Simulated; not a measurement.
# The (10-11) surface of hexagonal La2O3 in its 1x1 cell (cut with top plane La, bottom plane La), outermost plane spacing 0.72 Å in the ideal cut

All values below come from HSE06, at the PBE geometry (plane waves to 420 eV, PAW).

Set-up: 20 atoms, La8O12, 10.9 Å thick at the start; mesh 4x2x1; 0.025 eV smearing; dipole correction on; single point; on the structure that PBE left under its start's symmetry; no spin, no spin-orbit, no U.

```yaml
surface energy (mean of both faces): 1.20 J/m²
gap_of_the_slab_on_its_k_mesh: 1.96 eV
highest_filled_level_below_the_top_vacuum_level: 2.79 eV
cost: roughly 40 core-minutes
```
